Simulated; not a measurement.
## (GaAs)7/(InAs)7 zinc blende (110) superlattice on GaAs (the substrate's cell is 0.1 % off cubic on its mesh, so the two in-plane strains differ)

A (110) superlattice of 7 layers of GaAs and 7 of InAs (both in the zinc blende type), in-plane lattice that of GaAs; the cell holds Ga7As14In7; the substrate's cell, relaxed on its own mesh, departs from cubic by 0.1 %.

These are PBE (plane waves to 420 eV, PAW) values and carry that method's errors. Spin–orbit coupling is left out; PBE gaps are too small against experiment. Its k-point mesh 8×6×1, Fermi–Dirac width 0.01 eV.

| Property | Result |
|---|---|
| period | 30.45 Å |
| in-plane lattice vector | 4.064 Å |
| strain of bulk InAs held on this lattice, in plane and along the normal | -7.10 and -7.20 %, then +6.36 % |
| PBE gap of the superlattice over the mesh and listed points off it | under 0.05 eV |

```yaml
crystal:
  lattice:
    - [4.06417, 0.00000, 0.00000]
    - [0.00000, 5.74176, 0.00000]
    - [0.00000, 0.00000, 30.44629]
  atoms:
    - { symbol: Ga, position: [0.00000, 0.99204, 0.00149] }
    - { symbol: As, position: [0.50000, 0.23595, 0.00224] }
    - { symbol: Ga, position: [0.50000, 0.48923, 0.06809] }
    - { symbol: As, position: [0.00000, 0.73737, 0.06755] }
    - { symbol: Ga, position: [0.00000, 0.98864, 0.13435] }
    - { symbol: As, position: [0.50000, 0.23823, 0.13458] }
    - { symbol: Ga, position: [0.50000, 0.48858, 0.20120] }
    - { symbol: As, position: [0.00000, 0.73836, 0.20120] }
    - { symbol: Ga, position: [0.00000, 0.98864, 0.26805] }
    - { symbol: As, position: [0.50000, 0.23823, 0.26782] }
    - { symbol: Ga, position: [0.50000, 0.48923, 0.33431] }
    - { symbol: As, position: [0.00000, 0.73737, 0.33485] }
    - { symbol: Ga, position: [0.00000, 0.99204, 0.40091] }
    - { symbol: As, position: [0.50000, 0.23595, 0.40016] }
    - { symbol: In, position: [0.50000, 0.49422, 0.47228] }
    - { symbol: As, position: [0.00000, 0.77535, 0.47130] }
    - { symbol: In, position: [0.00000, 0.99717, 0.54792] }
    - { symbol: As, position: [0.50000, 0.27635, 0.54888] }
    - { symbol: In, position: [0.50000, 0.49831, 0.62501] }
    - { symbol: As, position: [0.00000, 0.77689, 0.62464] }
    - { symbol: In, position: [0.00000, 0.99756, 0.70120] }
    - { symbol: As, position: [0.50000, 0.27601, 0.70120] }
    - { symbol: In, position: [0.50000, 0.49831, 0.77739] }
    - { symbol: As, position: [0.00000, 0.77689, 0.77776] }
    - { symbol: In, position: [0.00000, 0.99717, 0.85448] }
    - { symbol: As, position: [0.50000, 0.27635, 0.85352] }
    - { symbol: In, position: [0.50000, 0.49422, 0.93012] }
    - { symbol: As, position: [0.00000, 0.77535, 0.93109] }
```
